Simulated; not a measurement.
Start from C in the diamond structure (space group Fd-3m, No. 227; a = 3.572 Å). Axes: x, y, z lie along the cube axes.

Computed with PBE (PAW; 420 eV plane waves; no spin-orbit coupling).

Strains are applied to the cell and any free atomic positions relax; under biaxial strain the out-of-plane vector relaxes too.

One change was made to it. Results:

```tsv
quantity	base	after
pressure (mean of the normal stresses, compression positive)	0.00 GPa	-3.38 GPa
valence-band top at Γ (three highest levels, from the VBM)	0.00, 0.00, 0.00 eV	0.00, -0.01, -0.01 eV
energy relative to the base (free energy F)	0 meV/atom	+0.8 meV/atom
volume per atom	5.69 Å³	5.74 Å³
```

Which change produced these results?
A) biaxial strain +2.08 %, plane normal [111], relaxed out of plane
B) biaxial strain −1.67 %, plane normal [111], relaxed out of plane
C) biaxial strain +0.42 %, plane normal [111], relaxed out of plane

C, biaxial strain +0.42 %, plane normal [111], relaxed out of plane. For comparison, the energy relative to the base in the other runs: biaxial strain +2.08 %, plane normal [111], relaxed out of plane gives +18 meV/atom; biaxial strain −1.67 %, plane normal [111], relaxed out of plane gives +13 meV/atom.

The levels and masses belong to the bands next to the band gap. Stability against distortions was not tested.
